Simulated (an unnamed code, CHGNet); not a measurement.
**How the volume per atom of ZrGe (Pnma, No. 62, 8 atoms in the cell; start mp-1025513) moves with the method**

No measured value is used here.

```tsv
level (code)	value (Å³/atom)
CHGNet-r²SCAN	18.68
LDA (unnamed code)	17.92
PBE (unnamed code)	…
PBEsol (unnamed code)	18.33
PBE-D3(BJ) (unnamed code)	18.35
PBE-D4 (unnamed code)	…
r²SCAN-D4 (unnamed code)	18.69
```

Problem. Some entries are withheld; supply them.

Solution. 
- PBE (unnamed code), value (Å³/atom): 19.00
- PBE-D4 (unnamed code), value (Å³/atom): 18.61

CHGNet-r²SCAN, LDA, PBE, PBEsol, PBE-D3(BJ), PBE-D4, r²SCAN-D4: the relaxation could not lower the start's symmetry, so the cell can be a saddle point above a distorted one. The unnamed code's density-functional and Hartree–Fock values are scalar-relativistic unless marked +SOC, with PAW data made under PBE.

Machine-learned potentials (CHGNet-r²SCAN) are trained on DFT data: a solid inside that data is no test of them.

A start named mp-… is a Materials Project structure, which need not be a measured phase.
